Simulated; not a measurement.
Start from MgO in the rock salt structure (space group Fm-3m, No. 225; a = 4.254 Å). Axes: x, y, z lie along the cube axes.

Modification: tensor shear ε_xz = +1.38 % (engineering shear γ = 0.0276), atoms relaxed at fixed cell.

Levels (PAW, earlier PAW set): PBE (420 eV, scalar-relativistic without spin-orbit coupling); r2SCAN (500 eV, scalar-relativistic without spin-orbit coupling); HSE06 (420 eV, spin-orbit coupling left out); PBE+SOC (420 eV, spin-orbit coupling included); HSE06+SOC (420 eV, spin-orbit coupling included).

One geometry, relaxed with PBE, under each level:

The valence-band top lists the three highest levels at Γ (Kramers pairs under SOC), from the VBM.

```csv
level,band gap,lowest conduction level above the VBM at special points,valence-band top at Γ,electron mass,pressure
PBE,4.35 eV,Γ 4.35 eV; R 7.54 eV; S 7.71 eV; X 8.86 eV,"0.00, -0.11, -0.20 eV",0.34 mₑ (at Γ),0.04 GPa
r2SCAN,…,…,–,–,…
HSE06,6.06 eV,Γ 6.06 eV; R 9.29 eV; S 9.48 eV,–,–,–
PBE+SOC,4.35 eV,Γ 4.35 eV; R 7.53 eV; S 7.71 eV; X 8.86 eV,"0.00, -0.11, -0.21 eV",0.34 mₑ (at Γ),0.04 GPa
HSE06+SOC,6.06 eV,Γ 6.06 eV; R 9.29 eV; S 9.48 eV,"0.00, -0.11, -0.20 eV",–,–
```

### Question
Give the withheld r2SCAN results.

### Answer

- r2SCAN, band gap: 5.23 eV
- r2SCAN, lowest conduction level above the VBM at special points: Γ 5.23 eV; R 8.44 eV; S 8.62 eV; X 9.78 eV
- r2SCAN, pressure: -5.13 GPa

Single points use the geometry relaxed with PBE. Their cutoffs differ, which shifts pressures a little. Differences between runs with and without spin-orbit coupling are approximate. The cells carry an imposed strain or load. Effective masses come from finite differences of ±0.01 Å⁻¹. Whether these cells are dynamically stable was not tested. Labels are those of the standard path for the cell's own space group.
